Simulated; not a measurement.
Input for (CdS)3/(CdSe)7 zinc blende (110) superlattice on CdS (CdS and CdSe held in this type, which need not be the stable form):

Input:
```yaml
crystal:
  lattice:
    - [4.19021661, 0.0, 0.0]
    - [0.0, 5.925281749, 0.0]
    - [0.0, 0.0, 22.084346028]
  atoms:
    - { symbol: Cd, position: [0.0, 0.0, 0.0] }
    - { symbol: S, position: [0.5, 0.25, 0.0] }
    - { symbol: Cd, position: [0.5, 0.5, 0.0948685] }
    - { symbol: S, position: [0.0, 0.75, 0.0948685] }
    - { symbol: Cd, position: [0.0, 0.0, 0.189737] }
    - { symbol: S, position: [0.5, 0.25, 0.189737] }
    - { symbol: Cd, position: [0.5, 0.5, 0.2882708] }
    - { symbol: Se, position: [0.0, 0.75, 0.2882708] }
    - { symbol: Cd, position: [0.0, 0.0, 0.39047] }
    - { symbol: Se, position: [0.5, 0.25, 0.39047] }
    - { symbol: Cd, position: [0.5, 0.5, 0.4926693] }
    - { symbol: Se, position: [0.0, 0.75, 0.4926693] }
    - { symbol: Cd, position: [0.0, 0.0, 0.5948685] }
    - { symbol: Se, position: [0.5, 0.25, 0.5948685] }
    - { symbol: Cd, position: [0.5, 0.5, 0.6970677] }
    - { symbol: Se, position: [0.0, 0.75, 0.6970677] }
    - { symbol: Cd, position: [0.0, 0.0, 0.7992669] }
    - { symbol: Se, position: [0.5, 0.25, 0.7992669] }
    - { symbol: Cd, position: [0.5, 0.5, 0.9014661] }
    - { symbol: Se, position: [0.0, 0.75, 0.9014661] }
basis:
  ecutwfc: 420
  ecutrho_ratio: 4
  xc_grid: 2
kpoints:
  mp_grid: { grid: [6, 4, 1] }
hamiltonian:
  xc: pbe
  dispersion: none
  pseudopotentials: { kind: paw }
scf:
  n_extra_bands: 23
  occupations: { method: fermi_dirac, width: 0.01 }
output:
  forces: true
  stress: true
  eigenstates:
    kpoints:
      - [0, 0, 0]
      - [0, 0, 0.5]
      - [0.5, 0.5, 0]
      - [0.5, 0, 0]
      - [0, 0.5, 0]
    e_range: [-4.0, 6.0]
    localisation: true
relax:
  f_tol: 0.02
  max_steps: 60
  cell: { fix: [a, b, angles], stress_tol: 0.08 }
```

Level of theory: PBE (plane waves to 420 eV, PAW). Spin–orbit coupling is left out. Its k-point mesh 6×4×1, Fermi–Dirac width 0.01 eV.

Task: Write the closing report of this run, without the band table and long remarks, to eight decimals at most.

Result: 
```
SCF converged after 6 iterations
Free energy (F): -123546.704517 eV
Harris-Foulkes:  -123546.704517 eV  (|F-HF|=1.09e-9)
Internal energy: -123546.704517 eV  (E = F + TS)
E sigma→0 (E₀):  -123546.704517 eV
Fermi energy:    7.485225 eV
--- Per-component energies (eV) ---
  E_band       = -7830.265755
  E_kinetic    = 6198.343270
  E_local      = -60103.197885  (includes V_loc(G=0)·N_el)
  E_nonlocal   = -3749.360720
  E_hartree    = 28436.897191
  E_xc         = -2787.174797
  E_vxc        = -3164.342592  (∫ρ·V_xc dr)
  E_paw        = -56014.580791  (= ΣΔE_a)
  E_vpaw       = -3885.500266  (= ΣTr[D̂ρ^β])
  E_aug_tail   = -0.003981  (compensation charges beyond the density's cutoff)
  E_ewald      = -35527.626804
  E_smearing   = 0.000000  (= −TS)
  E_closure    = 0.000000  (closes the sum)
  Σ components = -123546.704517   (vs F -123546.704517, Δ=0.00e0)
--- Forces (eV/Å), atoms counted from 1 ---
  atom   1  Cd     0.00000000     0.00849231    -0.00679545
  atom   2  S      0.00000000     0.00970901     0.01065702
  atom   3  Cd     0.00000000     0.00465356    0.00000000
  atom   4  S      0.00000000    -0.00516121     0.00000000
  atom   5  Cd     0.00000000     0.00849231     0.00679545
  atom   6  S      0.00000000     0.00970901    -0.01065702
  atom   7  Cd     0.00000000    -0.01005463     0.00243638
  atom   8  Se     0.00000000    -0.01600024     0.01223231
  atom   9  Cd    0.00000000     0.00187502     0.00908793
  atom  10  Se     0.00000000     0.01387725     0.00775534
  atom  11  Cd    0.00000000    -0.01038549    -0.01291872
  atom  12  Se     0.00000000     0.00149700    -0.00950459
  atom  13  Cd     0.00000000     0.00976608    0.00000000
  atom  14  Se     0.00000000    -0.00728148     0.00000000
  atom  15  Cd    0.00000000    -0.01038549     0.01291872
  atom  16  Se     0.00000000     0.00149700     0.00950459
  atom  17  Cd    0.00000000     0.00187502    -0.00908793
  atom  18  Se     0.00000000     0.01387725    -0.00775534
  atom  19  Cd     0.00000000    -0.01005463    -0.00243638
  atom  20  Se     0.00000000    -0.01600024    -0.01223231
  max |Σ_I F_I| component: 2.59e-6 eV/Å
--- Stress (GPa, compression-positive) ---
        2.649385       0.000000       0.000000
        0.000000       1.705700      0.000000
        0.000000      0.000000      -0.017131
  P = ⅓ Tr σ = 1.4460 GPa (14.460 kbar)
--- Relaxed structure (3 steps of the walk, 3 accepted, 1 SCFs on fresh bases) ---
  F+E_penalty+E_count = -123546.70451733 eV   max|allowed force component| = 1.600e-2 eV/Å   (the final SCF, on the basis selected at the relaxed cell)
  cell:  # Å, volume = 553.8979 Å³
    - [4.19021661, 0.0, 0.0]
    - [0.0, 5.92528175, 0.0]
    - [0.0, 0.0, 22.30921110]
  atoms:
    - { symbol: Cd, position: [0.0, 0.00758556, 0.00181117] }
    - { symbol: S, position: [0.5, 0.25530626, 0.00100370] }
    - { symbol: Cd, position: [0.5, 0.50655992, 0.09486848] }
    - { symbol: S, position: [0.0, 0.75507758, 0.09486848] }
    - { symbol: Cd, position: [0.0, 0.00758556, 0.18792579] }
    - { symbol: S, position: [0.5, 0.25530626, 0.18873326] }
    - { symbol: Cd, position: [0.5, 0.48627825, 0.28576011] }
    - { symbol: Se, position: [0.0, 0.75815047, 0.28720970] }
    - { symbol: Cd, position: [0.0, -0.01315460, 0.38989367] }
    - { symbol: Se, position: [0.5, 0.25783690, 0.38905633] }
    - { symbol: Cd, position: [0.5, 0.48702786, 0.49199945] }
    - { symbol: Se, position: [0.0, 0.75729343, 0.49243249] }
    - { symbol: Cd, position: [0.0, -0.01239948, 0.59486848] }
    - { symbol: Se, position: [0.5, 0.25811369, 0.59486848] }
    - { symbol: Cd, position: [0.5, 0.48702786, 0.69773751] }
    - { symbol: Se, position: [0.0, 0.75729343, 0.69730447] }
    - { symbol: Cd, position: [0.0, -0.01315460, 0.79984329] }
    - { symbol: Se, position: [0.5, 0.25783690, 0.80068063] }
    - { symbol: Cd, position: [0.5, 0.48627825, 0.90397685] }
    - { symbol: Se, position: [0.0, 0.75815047, 0.90252726] }
```

Cost: very roughly 4 core-minutes.
